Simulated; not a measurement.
## Alloy series in SnO2

Consider SnO2 in the rutile structure (space group P4_2/mnm, No. 136; a = 4.759 Å, c = 3.200 Å).

The other end (x = 1) is PbO2 in the rutile structure (space group P4_2/mnm, No. 136): 14.11 Å³/atom, gap zero.

Pb replaces a fraction x of Sn; each row is one arrangement (x, atoms in the cell, starting space group or random), fully relaxed.

The values are results of DFT with r2SCAN, PAW potentials and a 500 eV plane-wave cutoff, without spin-orbit coupling, earlier PAW set, not measurements.

| Pb fraction x | volume per atom (Å³/atom) |
|---|---|
| 0 | 12.077 |
| 0.25 (Immm, 12 atoms) | ? |
| 0.5 (Cmmm, 6 atoms) | 13.056 |
| 0.5 (I4_1md, 12 atoms) | 13.030 |
| 0.5 (P2_1/c, 12 atoms) | 13.022 |
| 0.75 (C2/m, 12 atoms) | 13.555 |
| 0.75 (Pmmm, 12 atoms) | 13.577 |
| 0.75 (Immm, 12 atoms) | 13.558 |
| 1 | 14.112 |

Task: Fit V(x) = (1 − x) V(0) + x V(1) − b x(1 − x) with the ends held (b = 0 is Vegard's rule) to the rows shown and predict the withheld row.

Result: Least squares on the printed values gives b = 0.23 Å³/atom, against 12.586 Å³/atom from the straight line alone (largest residual 0.018 Å³/atom); this predicts 12.543 Å³/atom, and the run gives 12.546 Å³/atom, 0.003 higher.

These are small ordered cells, not random alloys; other orderings at the same x differ. Spin-orbit coupling, missing from the scalar runs, can matter with Pb. No phonon test of stability was made. All final runs are without spin polarisation. Gaps under 0.05 eV, about the width of the smearing, are given as zero. The zero or small gap of PbO2, SnPbO4 and SnPb3O8 can change with the level of theory.
